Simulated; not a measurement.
Response to strain in InSb

The parent structure is InSb in the zinc blende structure (space group F-43m, No. 216).

```xyz
2
Lattice="0.0000 3.2594 3.2594 3.2594 0.0000 3.2594 3.2594 3.2594 0.0000" Properties=species:S:1:pos:R:3 pbc="T T T"
In     0.0000     0.0000     0.0000
Sb     1.6297     1.6297     1.6297
```

Cartesian axes are those of the cell as printed.

Strains are applied to the cell and any free atomic positions relax.

All numbers come from PBEsol (plane waves to 420 eV, PAW, without spin-orbit coupling).

Candidates:
(a) uniaxial strain ε_zz = +1.50 %
(b) uniaxial strain ε_zz = +2.00 %
(c) uniaxial strain ε_zz = +0.50 %
(d) uniaxial strain ε_zz = +3.00 %

Notes on the quantities. energy relative to the base: free energy F.

Problem. Order them by energy relative to the base, highest first.

Solution. (d) uniaxial strain ε_zz = +3.00 % (+5.8 meV/atom), (b) uniaxial strain ε_zz = +2.00 % (+2.6 meV/atom), (a) uniaxial strain ε_zz = +1.50 % (+1.5 meV/atom), (c) uniaxial strain ε_zz = +0.50 % (+0.2 meV/atom)

No phonon test of stability was made. The final runs are not spin-polarised.

The program is an electronic-structure code.
